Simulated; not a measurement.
Consider this model of molten Al4P12O36. The frame is taken from the liquid, at a set temperature of 1700 K (mean kinetic temperature of the stretch 1692 K), run with the CHGNet potential and a short-range wall. O atoms were pushed apart under 1.9 Å during the dynamics, to hinder bonds among them. The volume is set by the preparation, not predicted. It is a model cell: composition and starting density were chosen by hand, and all elements were melted together. The stretch lasted under a few ps.

```
AlO9P3
1.0
    8.92566     0.00000     0.00000
    0.00000     8.92566     0.00000
    0.00000     0.00000     8.92566
Al P O
4 12 36
Direct
  0.17843   0.01653   0.18822
  0.66538   0.26837   0.11371
  0.64472   0.65202   0.05569
  0.67747   0.51768   0.33901
  0.91851   0.63479   0.48538
  0.38555   0.57757   0.50114
  0.66324   0.63661   0.71737
  0.17727   0.89486   0.84792
  0.55735   0.12781   0.44157
  0.80985   0.23321   0.49952
  0.18420   0.84833   0.51058
  0.98768   0.27796   0.26805
  0.77509   0.35942   0.81160
  0.99161   0.73407   0.01198
  0.27641   0.55692   0.95347
  0.52653   0.95732   0.16658
  0.49539   0.11887   0.59873
  0.10501   0.59815   0.95962
  0.41063   0.62712   0.02908
  0.00716   0.45325   0.27108
  0.80823   0.68268   0.63877
  0.72460   0.35513   0.42023
  0.99196   0.83175   0.86002
  0.54546   0.64269   0.56375
  0.03055   0.74640   0.52461
  0.91214   0.42798   0.85878
  0.43171   0.51286   0.35791
  0.80332   0.23658   0.69251
  0.62557   0.70860   0.85317
  0.66008   0.45492   0.72995
  0.66899   0.26955   0.91449
  0.06192   0.83006   0.12826
  0.28009   0.49790   0.60386
  0.55308   0.23910   0.30533
  0.16507   0.04089   0.92177
  0.50952   0.98193   0.34601
  0.98208   0.21911   0.46441
  0.14747   0.20600   0.23240
  0.65421   0.47523   0.15732
  0.16274   0.97174   0.40045
  0.62155   0.06702   0.07664
  0.35846   0.94905   0.12505
  0.61450   0.80882   0.16515
  0.28799   0.77940   0.85934
  0.21150   0.93357   0.65742
  0.73809   0.09438   0.46436
  0.87637   0.22636   0.14913
  0.96461   0.48535   0.52972
  0.30753   0.74799   0.48514
  0.84284   0.64534   0.01819
  0.27088   0.39792   0.92665
  0.80512   0.68069   0.36643
```

Calculation: PBE, scalar-relativistic without spin-orbit coupling (plane waves to 420 eV, PAW). Sampling: the zone centre alone; Fermi-Dirac width 0.1 eV; no spin polarisation.

Q: What static pressure (without the ions' kinetic part) does the frame have on this sampling and cutoff?

A: 5.76 GPa

Q: Give the DFT forces beside those of the CHGNet potential, and the mean absolute difference of the components.

A: 
```tsv
atom	Fx	Fy	Fz	Fx CHGNet	Fy CHGNet	Fz CHGNet
Al1	0.33	-1.15	-0.54	0.36	-1.05	-0.43
Al2	0.44	-0.85	0.20	0.26	-0.72	0.29
Al3	-1.28	-0.62	-0.95	-0.86	-0.69	-0.49
Al4	-1.68	1.89	0.65	-1.92	2.16	0.57
P5	-3.16	-3.90	2.03	-3.40	-2.08	1.70
P6	-2.71	-0.82	4.05	-2.47	-1.23	3.61
P7	0.67	-3.93	-7.69	0.90	-3.44	-7.52
P8	-3.19	3.12	-3.46	-3.00	2.82	-3.17
P9	-3.47	-1.21	-0.88	-3.44	-0.86	-0.27
P10	6.11	6.01	6.96	5.26	5.58	6.03
P11	-4.10	3.14	1.38	-3.69	3.76	1.67
P12	4.94	5.32	-0.80	4.35	3.30	-0.75
P13	0.58	-3.55	2.30	0.07	-3.63	2.25
P14	-1.08	-2.63	-2.73	-1.11	-2.27	-2.47
P15	0.76	1.04	1.04	0.88	0.87	0.33
P16	-0.43	-0.04	0.33	-0.28	-0.12	0.13
O17	0.47	1.03	-2.73	0.63	1.01	-2.97
O18	-0.74	1.23	1.86	-0.27	1.67	1.73
O19	0.26	-0.65	0.77	0.16	-0.57	0.94
O20	-0.75	-3.73	-0.95	-0.68	-2.78	-0.46
O21	-1.06	0.95	1.35	-1.30	0.43	1.38
O22	2.10	0.57	2.77	2.73	0.68	2.81
O23	1.55	-0.21	-0.17	1.45	-0.19	-0.28
O24	1.79	0.41	2.08	1.62	0.49	2.25
O25	5.11	5.49	0.16	4.95	5.02	0.11
O26	1.25	0.81	0.68	1.11	0.62	0.53
O27	2.30	0.11	-2.31	1.90	0.13	-2.21
O28	0.65	-2.09	-5.78	0.74	-1.78	-5.66
O29	-1.54	2.35	3.86	-1.51	2.40	3.47
O30	-2.89	4.53	-2.04	-2.63	4.27	-1.93
O31	0.34	1.13	0.94	0.65	1.41	0.92
O32	0.41	1.25	2.26	0.23	0.92	1.99
O33	1.49	0.79	-0.50	1.64	1.01	-0.63
O34	-1.58	-1.23	-0.05	-1.61	-1.24	-0.16
O35	0.41	1.05	1.41	0.34	0.97	1.30
O36	0.54	-0.62	0.68	0.62	-0.46	0.52
O37	-1.92	-0.21	-2.32	-2.19	-0.34	-1.97
O38	-1.52	-0.69	-0.36	-1.67	-0.22	-0.27
O39	-0.05	0.02	-1.96	0.07	-0.22	-1.90
O40	-0.16	-0.33	-2.50	-0.27	-0.57	-2.37
O41	-0.93	-0.23	1.19	-0.98	-0.19	1.31
O42	0.37	0.18	0.34	0.36	0.21	0.38
O43	-0.54	-0.25	-0.05	-0.64	-0.31	-0.03
O44	2.19	-3.06	0.22	1.73	-3.08	0.39
O45	-1.85	0.13	1.96	-1.89	-0.11	1.80
O46	-2.29	-6.16	-1.83	-1.57	-6.38	-1.51
O47	-1.84	-0.89	1.08	-1.48	-0.45	1.13
O48	-0.26	-0.22	0.83	-0.15	-0.88	0.11
O49	3.99	-3.04	-2.04	3.82	-3.16	-1.87
O50	1.95	2.53	1.18	1.73	2.43	1.18
O51	0.81	-1.85	-0.98	0.80	-1.79	-0.72
O52	-0.80	-0.92	-0.95	-0.34	-1.34	-0.78
```
(forces in eV/Å)
Mean absolute difference 0.247 eV/Å against an r.m.s. DFT component of 2.29 eV/Å.
